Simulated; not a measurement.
Consider the energy of one spin order of Cr (bcc, Im-3m) over another. The value is E(A) − E(B), in meV per atom.

A: Cr (bcc, Im-3m), 2 atoms in the cell; spin state with PBE: moments up on 1 and down on 1 atoms, net moment 0.0 μB a cell.
```
Cr
1.0
    2.86417     0.00000     0.00000
    0.00000     2.86417     0.00000
    0.00000     0.00000     2.86417
Cr
2
Direct
  0.00000   0.00000   0.00000
  0.50000   0.50000   0.50000
```
Directions of the spins, in the order of the atoms (0 for none): + -.

B: Cr (bcc, Im-3m), 1 atom in the cell; spin state with PBE: run without spin. Conventional cell: a = 2.8485 Å, b = 2.8485 Å, c = 2.8485 Å, α = 90.00°, β = 90.00°, γ = 90.00°.

Setting: static, neutral cells (PAW) whose structures rest at the PBE level. The program runs with its default PAW set. Other levels take these structures, unless marked own geometry. The lattices are those relaxed with PBE, so at other levels the solids can be strained, which adds to the spread. A dispersion term (D3(BJ), or D4 for r2SCAN) was computed beside these levels and is taken off wherever the name lacks it. Spin states are those reached from the starting moments, not proven ground states.

Levels: PBE, PBEsol, RPBE, r2SCAN, r2SCAN+D4, r2SCAN (own geometry).

**Question.** Say for each level which of the two is the more stable.

**Answer.** antiparallel moments (A): PBE (-12), RPBE (-28), r2SCAN (-219), r2SCAN+D4 (-217), r2SCAN (own geometry) (-262); no moments (B): PBEsol (7) (values in meV/atom; within 4 meV/atom of zero counts as too close to call). The levels span 269 meV/atom, from r2SCAN (own geometry) (-262) to PBEsol (7). They disagree on the sign, but PBEsol's sign doesn't show that it favours no moments: it prefers shorter lattices than PBE, so A's wider lattice (2.864 Å against 2.8485 Å) costs it more strain energy, which can outweigh so small a magnetic gain.
